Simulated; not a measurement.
**SnO2: response to strain**

The parent structure is SnO$_{2}$ in the rutile structure (space group P4_2/mnm, No. 136; a = 4.7224 Å, c = 3.1903 Å).

Strains are applied to the cell and any free atomic positions relax.

Method: LDA (PAW; 420 eV plane waves; spin-orbit coupling left out).

Notes on the quantities. pressure: mean of the normal stresses, compression positive; energy relative to the base: free energy F.

| change | hole mass | pressure | energy relative to the base | electron mass | band gap |
|---|---|---|---|---|---|
| base | 1.7 mₑ along c, 1.2 mₑ across (at Γ) | 0.00 GPa | 0 meV/atom | 0.18 mₑ along c, 0.20 mₑ across (at Γ) | 1.16 eV |
| isotropic strain −3.00 % | 1.5 mₑ along c, 1.2 mₑ across (at Γ) | 24.19 GPa | +72 meV/atom | 0.23 mₑ along c, 0.27 mₑ across (at Γ) | 2.27 eV |
| isotropic strain −2.40 % | 1.5 mₑ along c, 1.2 mₑ across (at Γ) | (withheld) | +45 meV/atom | 0.22 mₑ along c, 0.26 mₑ across (at Γ) | 2.03 eV |
| isotropic strain −1.80 % | – | 13.20 GPa | +25 meV/atom | (withheld) | 1.80 eV |
| isotropic strain −1.20 % | – | (withheld) | (withheld) | 0.20 mₑ along c, 0.23 mₑ across (at Γ) | 1.58 eV |
| isotropic strain −0.60 % | 1.6 mₑ along c, 1.2 mₑ across (at Γ) | 4.00 GPa | +2.6 meV/atom | 0.19 mₑ along c, 0.22 mₑ across (at Γ) | 1.37 eV |

Some entries are withheld; estimate them.


- isotropic strain −2.40 %, pressure: 18.45 GPa
- isotropic strain −1.80 %, electron mass: 0.21 mₑ along c, 0.24 mₑ across (at Γ)
- isotropic strain −1.20 %, pressure: 8.39 GPa
- isotropic strain −1.20 %, energy relative to the base: +11 meV/atom

Effective masses come from finite differences of ±0.01 Å⁻¹. Stability against distortions was not tested.
